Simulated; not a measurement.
Take AlAs in the zinc blende structure (space group F-43m, No. 216; a = 5.6743 Å) as the base. Axes: x, y, z lie along the cube axes.

The change: a pure shear with ε_yz = ε_zy = 0.0210; the atoms relax in the strained cell.

Levels (PAW, earlier PAW set): PBEsol (420 eV, scalar-relativistic without spin-orbit coupling); r2SCAN (500 eV, no SOC); HSE06 (420 eV, scalar-relativistic without spin-orbit coupling); PBEsol+SOC (420 eV, noncollinear with spin-orbit coupling); HSE06+SOC (420 eV, with spin-orbit coupling).

One geometry, relaxed with PBEsol, under each level:

The valence-band top lists the three highest levels at Γ (Kramers pairs under SOC), from the VBM.

```json
[
 {"level": "PBEsol", "band gap": "1.07 eV", "lowest conduction level above the VBM at special points": "X 1.07 eV; T 1.15 eV; Γ 1.67 eV; R 1.69 eV", "valence-band top at Γ": "0.00, -0.20, -0.35 eV", "pressure": "0.03 GPa"},
 {"level": "r2SCAN", "band gap": "1.51 eV", "lowest conduction level above the VBM at special points": "X 1.51 eV; T 1.61 eV; Γ 2.38 eV; R 2.24 eV", "valence-band top at Γ": "–", "pressure": "0.12 GPa"},
 {"level": "HSE06", "band gap": "1.80 eV", "lowest conduction level above the VBM at special points": "X 1.80 eV; T 1.89 eV; Γ 2.63 eV", "valence-band top at Γ": "–", "pressure": "–"},
 {"level": "PBEsol+SOC", "band gap": "1.02 eV", "lowest conduction level above the VBM at special points": "X 1.02 eV; T 1.10 eV; Γ 1.62 eV; R 1.64 eV", "valence-band top at Γ": "0.00, -0.21, -0.49 eV", "pressure": "0.03 GPa"},
 {"level": "HSE06+SOC", "band gap": "1.74 eV", "lowest conduction level above the VBM at special points": "X 1.74 eV; T 1.84 eV; Γ 2.58 eV", "valence-band top at Γ": "0.00, -0.22, -0.52 eV", "pressure": "–"}
]
```

Single points use the geometry relaxed with PBEsol. Their cutoffs differ, which shifts pressures a little. HSE06 gaps are upper bounds (no full band path). Differences between runs with and without spin-orbit coupling are approximate. No phonon test of stability was made. Labels are those of the standard path for the cell's own space group.
